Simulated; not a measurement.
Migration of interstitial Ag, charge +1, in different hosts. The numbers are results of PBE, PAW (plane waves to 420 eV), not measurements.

Each figure is the lowest single hop between equivalent sites among the routes that converged and passed our checks, counted from the lowest site run, except in SrTiO3, where the end of the hop relaxed about 0.02 eV below the start from which the barrier is counted. It need not be the barrier to long-range diffusion, and untried routes may lie lower. Climbing-image NEB, static nuclei, fixed cells, no finite-size correction; on the finer meshes named, energies are single points at the band's geometries. Saddle orders were checked for a part of the study's bands only and are not shown. Charge states are imposed.

```csv
Host,Route,Hop (Å),Neighbours at the saddle,Barrier (eV),Cell
wurtzite AlN,Ag moves farthest,1.55,"Al at 2.39, Al at 2.42, Al at 2.45, Al at 2.65, Al at 2.79, Al at 2.82; 2 N at 2.22, N at 2.23, N at 2.64, N at 2.75, N at 2.78 Å",…,"72 sites, 2×2×2 shifted along c"
rock-salt AgCl,Ag moves farthest,2.22,Ag at 3.08; 2 Cl at 2.37 Å,0.18,"64 sites, 2×2×2 shifted"
silicon,Ag moves farthest,2.36,6 Si at 2.46 Å,0.38,"64 sites, 3×3×3 shifted"
tetragonal SrTiO3,Ag moves farthest,2.77,"O at 2.02, O at 2.30, O at 2.32, O at 2.48; Sr at 2.42; Ti at 2.49 Å",1.37,"80 sites, 2×2×2 shifted"
```

**Question.** Fill in the missing entries.

**Answer.** 
- wurtzite AlN, Barrier (eV): 0.79
